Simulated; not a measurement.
The reference is WS2 in the 2H-MoS2 type structure (space group P6_3/mmc, No. 194; a = 3.1543 Å, c = 12.1409 Å; layered, stacked along the Cartesian z axis).

(Cell as relaxed with PBE-D3(BJ).)

Levels (PAW, earlier PAW set): PBE-D3(BJ) (420 eV, spin-orbit coupling left out); r2SCAN+rVV10 (500 eV, no SOC).

Each level relaxes its own structure.

| base | PBE-D3(BJ) | r2SCAN+rVV10 |
|---|---|---|
| volume per atom | 17.44 Å³ | 18.12 Å³ |
| lattice parameter a | 3.154 Å | 3.170 Å |
| band gap | 0.88 eV | 1.13 eV |

The change: full substitution W → C, then cell and atoms are relaxed.

| quantity | PBE-D3(BJ) | r2SCAN+rVV10 |
|---|---|---|
| c/a ratio | 4.312 | 4.351 |
| shortest interatomic distance | 2.122 Å | 2.139 Å |

PBE-D3(BJ)'s c/a ratio lies 0.039 below r2SCAN+rVV10's; PBE-D3(BJ)'s shortest interatomic distance lies 0.017 Å below r2SCAN+rVV10's (0.8 %). Neither level is exact; r2SCAN+rVV10 is the comparison here, not a measurement.

With W present, leaving out spin-orbit coupling can change the band edges. Whether these cells are dynamically stable was not tested. As relaxed here, CS2 is a hypothetical phase, not in the database extracts checked. All final runs are without spin polarisation.
